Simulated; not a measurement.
Take KCl in the rock salt structure (space group Fm-3m, No. 225; a = 6.3812 Å) as the base. Axes: x, y, z lie along the cube axes.

(Cell as relaxed with PBE.)

Levels (PAW): PBE (420 eV, without spin-orbit coupling); PBEsol (420 eV, no SOC).

Each level relaxes its own structure.

| base | PBE | PBEsol |
|---|---|---|
| volume per atom | 32.48 Å³ | 30.43 Å³ |
| lattice parameter a | 6.381 Å | 6.244 Å |
| band gap | 5.05 eV | 5.10 eV |

It is then changed as follows: strain tensor (xx, yy, zz, yz, xz, xy) = (−0.38, −1.14, +1.42, +0.08, +0.10, −0.18) %; the atoms relax in the strained cell.

```csv
quantity,PBE,PBEsol
shortest interatomic distance,3.154 Å,(withheld)
"valley order (the lowest conduction-band minima on the path, energy above the VBM, named in the base's zone)",Γ 5.04 eV; X along [010] 6.53 eV,(withheld)
electron mass,"0.46 mₑ along x, 0.46 mₑ along y, 0.44 mₑ along z (at Γ)",(withheld)
"valence-band top at Γ (three highest levels, from the VBM)","0.00, -0.01, -0.01 eV",(withheld)
```

Q: Given the PBE results, estimate those of PBEsol.

A: 
- shortest interatomic distance, PBEsol: 3.086 Å
- valley order (the lowest conduction-band minima on the path, energy above the VBM, named in the base's zone), PBEsol: Γ 5.09 eV; X along [010] 6.34 eV; X along [100] 6.35 eV; X along [001] 6.38 eV
- electron mass, PBEsol: 0.44 mₑ along x, 0.45 mₑ along y, 0.42 mₑ along z (at Γ)
- valence-band top at Γ (three highest levels, from the VBM), PBEsol: 0.00, -0.01, -0.02 eV

PBE's shortest interatomic distance lies 0.068 Å above PBEsol's (2.2 %); they order the valleys differently. Neither level is exact; PBEsol is the comparison here, not a measurement.

Effective masses come from finite differences of ±0.01 Å⁻¹. Whether these cells are dynamically stable was not tested.
